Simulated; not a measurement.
Ti_Al in TiAl (P4/mmm) (start: the Al site; 36-site cell, 4×4×5 shifted sampling), charge 0. These are PBE, PAW (plane waves to 420 eV) values and carry that method's errors.

- total energy of the defect cell = -56644.9151 eV
- total energy of the perfect cell = -54683.5934 eV
- μ(Ti) in hcp Ti, atoms added +1 = -2499.6668 eV
- μ(Al) in fcc Al, atoms added −1 = -537.5045 eV
- Δμ(Ti), Ti-rich = -0.155 eV
- Δμ(Al), Ti-rich = -0.653 eV

Q: Work out the formation energy.

A: E_f = E(defect) − E(perfect) − Σ n μ = -1961.322 − (-1961.664) = 0.34 eV.
